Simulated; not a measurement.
**A constructed model of the (111) surface of fcc Ag, p(2x2) surface alloy, Y on one Ag site of the top plane (bottom of the slab: a bare face, its two planes held)**

All values below come from PBE (plane waves to 420 eV, PAW).

Model: 24-atom slab, 12.0 Å thick at the start, 8x8x1 mesh, Fermi-Dirac 0.1 eV, dipole correction, 8 atoms held, the rest relaxed; start symmetry kept, larger cells not searched; no spin, no spin-orbit, no U. It is one candidate, not shown to be the stable structure of the face.

```json
{
  "work_function_of_the_top_face": "3.46 eV",
  "energy_released_by_relaxation": "0.11 eV",
  "cost": "very roughly 14 core-minutes"
}
```
